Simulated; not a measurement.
A periodic model of amorphous Si18O34 on rock-salt TiN (001): The frame is taken from a snapshot of dynamics held at 300 K (mean kinetic temperature of the stretch 332 K), run with the CHGNet potential and a short-range wall. O and N atoms were pushed apart under 1.9 Å during the dynamics, to hinder bonds among them. The film was packed at a set density and make-up, and crystal atoms are held in the hot stages. The stretch lasted under a few ps.

```
CELL_PARAMETERS angstrom
      8.49380     0.00000     0.00000
      0.00000     8.49380     0.00000
      0.00000     0.00000    19.65025
ATOMIC_POSITIONS crystal
  N  0.25387 0.02352 0.01645
  N  0.01379 0.24921 0.02152
  N  0.26069 0.51285 0.01996
  N  0.02678 0.76064 0.01580
  N  0.76133 0.01963 0.01692
  N  0.51673 0.26824 0.01980
  N  0.76377 0.51024 0.01647
  N  0.52209 0.77360 0.00148
  N  0.25804 0.26132 0.12484
  N  0.00880 0.00312 0.12339
  N  0.25305 0.76249 0.13212
  N  0.01553 0.50355 0.12267
  N  0.75834 0.24704 0.12165
  N  0.50801 0.01039 0.12053
  N  0.75668 0.76107 0.11322
  N  0.51138 0.50845 0.12469
  N  0.27041 0.00568 0.23494
  N  0.01724 0.25725 0.22951
  N  0.26122 0.50611 0.24421
  N  0.01816 0.75482 0.22448
  N  0.77300 0.00011 0.22667
  N  0.51532 0.23768 0.23296
  N  0.77378 0.49731 0.23434
  N  0.51483 0.73306 0.23436
  N  0.27088 0.24250 0.34164
  N  0.01521 0.98817 0.33588
  N  0.26261 0.73515 0.35770
  N  0.01991 0.49096 0.34206
  N  0.76503 0.24462 0.33384
  N  0.52017 0.97716 0.33170
  N  0.76733 0.74013 0.33732
  N  0.51509 0.49105 0.33897
  Ti 0.99597 0.02343 0.01259
  Ti 0.25626 0.28624 0.01894
  Ti 0.99753 0.50484 0.00140
  Ti 0.28582 0.75192 0.02788
  Ti 0.52255 0.03079 0.01782
  Ti 0.76194 0.26919 0.01207
  Ti 0.51010 0.51317 0.02400
  Ti 0.77260 0.75712 0.99658
  Ti 0.01555 0.24557 0.12507
  Ti 0.26929 0.00379 0.12344
  Ti 0.00640 0.75889 0.11982
  Ti 0.25224 0.51774 0.13218
  Ti 0.51683 0.25419 0.12531
  Ti 0.75971 0.00829 0.11657
  Ti 0.51660 0.74648 0.12903
  Ti 0.77168 0.50579 0.11837
  Ti 0.02184 0.01831 0.22932
  Ti 0.27126 0.24948 0.22999
  Ti 0.01535 0.51202 0.22585
  Ti 0.25931 0.74972 0.23538
  Ti 0.51354 0.99586 0.23360
  Ti 0.76047 0.25021 0.22722
  Ti 0.51121 0.50580 0.23648
  Ti 0.77244 0.75639 0.22057
  Ti 0.01606 0.23977 0.33898
  Ti 0.27811 0.99982 0.33702
  Ti 0.02726 0.74925 0.33424
  Ti 0.26998 0.47468 0.34667
  Ti 0.51174 0.23696 0.34998
  Ti 0.77348 0.99287 0.32743
  Ti 0.52566 0.73327 0.33964
  Ti 0.77157 0.50745 0.33666
  Si 0.55325 0.84497 0.76986
  Si 0.32680 0.26330 0.84447
  Si 0.27864 0.00322 0.92820
  Si 0.98178 0.20184 0.51307
  Si 0.06534 0.50062 0.83373
  Si 0.15747 0.52205 0.54836
  Si 0.67919 0.17717 0.83310
  Si 0.60204 0.17268 0.51764
  Si 0.47995 0.83289 0.91267
  Si 0.42102 0.36928 0.63185
  Si 0.29596 0.71583 0.44866
  Si 0.30630 0.06886 0.71109
  Si 0.98154 0.84140 0.84862
  Si 0.95244 0.85632 0.56345
  Si 0.96937 0.99620 0.69827
  Si 0.60718 0.80180 0.52916
  Si 0.86715 0.35052 0.71796
  Si 0.66154 0.60025 0.66426
  O  0.51579 0.48478 0.68288
  O  0.78993 0.20757 0.52239
  O  0.82789 0.80388 0.89597
  O  0.51390 0.26486 0.85220
  O  0.00690 0.40217 0.76612
  O  0.06676 0.69833 0.56027
  O  0.27843 0.13491 0.78762
  O  0.49722 0.72296 0.46739
  O  0.63660 0.00596 0.79982
  O  0.33663 0.22138 0.66507
  O  0.72270 0.29189 0.76587
  O  0.55778 0.99142 0.53529
  O  0.91809 0.17761 0.68266
  O  0.88066 0.89167 0.63899
  O  0.07486 0.69177 0.82456
  O  0.55085 0.20856 0.44128
  O  0.09333 0.95648 0.89977
  O  0.49332 0.74330 0.83560
  O  0.95877 0.94537 0.77776
  O  0.52166 0.30270 0.56835
  O  0.80348 0.80412 0.51262
  O  0.05094 0.36439 0.55208
  O  0.27183 0.20709 0.92122
  O  0.25522 0.44692 0.83153
  O  0.60025 0.68294 0.59491
  O  0.04331 0.02490 0.53904
  O  0.24367 0.53359 0.46788
  O  0.28766 0.49448 0.60475
  O  0.67379 0.73452 0.72130
  O  0.02239 0.22580 0.43284
  O  0.97566 0.45060 0.90321
  O  0.44469 0.94237 0.71098
  O  0.82236 0.49156 0.66285
  O  0.14969 0.96939 0.68400
```

Computed with PBE, scalar-relativistic without spin-orbit coupling (plane waves to 420 eV, PAW). Sampling: a 2×2×1 Γ-centred mesh; Fermi-Dirac width 0.1 eV; no spin polarisation.

Question: What static pressure (without the ions' kinetic part) does the frame have on this sampling and cutoff?

Answer: -1.26 GPa

Question: List the forces that the calculation returns.

Answer: 
```csv
atom,Fx,Fy,Fz
N1,1.12,-1.41,0.05
N2,-0.39,1.60,-1.39
N3,0.30,0.73,-0.44
N4,-0.82,-0.66,-0.01
N5,0.14,-0.48,-1.70
N6,-0.66,0.22,-0.79
N7,-0.51,0.53,-1.35
N8,-0.46,-1.12,-1.01
N9,0.73,-0.05,-0.57
N10,0.46,0.54,-1.33
N11,1.24,-0.33,-1.35
N12,-0.43,0.37,-0.87
N13,0.70,1.51,-0.76
N14,0.73,-0.68,0.28
N15,0.35,-0.67,0.10
N16,0.30,-0.62,0.16
N17,-0.25,-0.55,-0.24
N18,-0.13,-0.05,0.75
N19,0.40,-0.70,-1.17
N20,-0.64,0.31,1.93
N21,-0.66,0.13,0.55
N22,0.11,1.02,0.51
N23,-0.91,0.67,-0.26
N24,0.20,2.02,0.20
N25,0.08,-0.66,-0.11
N26,0.24,0.34,-0.09
N27,1.21,0.09,-0.22
N28,-0.64,0.82,-0.39
N29,0.36,-0.32,-0.25
N30,0.05,1.13,1.69
N31,0.50,0.78,0.27
N32,0.46,-0.16,1.09
Ti33,0.41,-1.56,0.87
Ti34,0.56,-1.01,1.65
Ti35,1.22,0.27,-0.02
Ti36,-2.13,-0.33,-0.92
Ti37,0.75,0.32,0.57
Ti38,-0.12,-0.67,0.87
Ti39,0.66,-0.72,0.12
Ti40,0.93,0.64,0.08
Ti41,-0.44,0.80,0.09
Ti42,-0.69,0.25,0.41
Ti43,0.22,-0.07,-0.52
Ti44,0.68,-1.00,-0.70
Ti45,-0.57,0.80,-0.07
Ti46,-0.10,-0.56,1.85
Ti47,-0.02,1.18,-0.28
Ti48,-0.28,0.04,1.95
Ti49,-0.01,-1.80,-0.18
Ti50,-0.20,0.50,0.25
Ti51,-0.12,-1.54,1.65
Ti52,0.53,0.28,-0.39
Ti53,0.19,-0.17,-1.86
Ti54,0.18,-0.07,0.77
Ti55,0.25,-1.86,-1.61
Ti56,-0.34,-1.03,1.82
Ti57,-0.56,0.50,0.92
Ti58,-1.30,-0.01,-0.17
Ti59,-1.49,-0.19,-0.51
Ti60,-0.99,0.48,-1.17
Ti61,1.52,0.26,-0.41
Ti62,-0.25,-0.08,0.24
Ti63,0.35,0.75,-0.58
Ti64,0.78,-1.45,-1.39
Si65,1.70,1.67,-2.02
Si66,0.16,3.24,-0.85
Si67,-2.08,-0.92,0.72
Si68,-0.53,0.45,-0.65
Si69,1.19,-0.85,-0.03
Si70,-1.09,0.77,-1.06
Si71,1.22,0.80,0.47
Si72,0.84,0.78,0.46
Si73,-0.58,0.07,0.17
Si74,-0.36,1.06,-0.83
Si75,-0.25,2.88,0.59
Si76,-1.42,-0.79,-0.51
Si77,-1.37,2.44,0.70
Si78,0.36,0.08,-1.08
Si79,-1.32,0.63,0.42
Si80,1.42,0.57,-0.07
Si81,-0.99,-2.27,-0.35
Si82,-0.34,-0.24,0.12
O83,0.07,-0.96,0.44
O84,0.42,-0.29,0.37
O85,-0.18,-0.36,0.56
O86,-0.78,0.70,0.22
O87,0.83,1.36,0.82
O88,0.58,-1.05,0.06
O89,-0.65,-0.21,0.86
O90,0.63,0.11,-0.51
O91,-0.15,-1.44,-0.10
O92,-0.24,-0.46,0.31
O93,-0.05,0.41,-0.03
O94,-0.18,-1.63,0.67
O95,0.05,1.00,-0.08
O96,0.01,-0.44,0.19
O97,0.78,-1.88,-0.63
O98,-0.94,0.31,-0.65
O99,0.51,0.63,0.11
O100,-0.28,0.30,0.59
O101,-1.07,-0.27,0.79
O102,0.20,-0.31,-0.13
O103,-0.73,0.49,0.01
O104,-0.58,-0.98,-0.54
O105,-0.57,-0.81,-1.77
O106,0.31,-1.79,0.75
O107,-0.08,0.82,-1.20
O108,-0.59,-0.42,0.07
O109,-0.56,-0.95,0.95
O110,0.52,0.19,0.27
O111,-0.91,1.07,2.13
O112,0.00,-0.20,1.36
O113,0.52,0.73,0.70
O114,0.61,-1.96,0.65
O115,-0.20,-0.18,0.25
O116,3.34,0.78,-0.35
```
(forces in eV/Å)
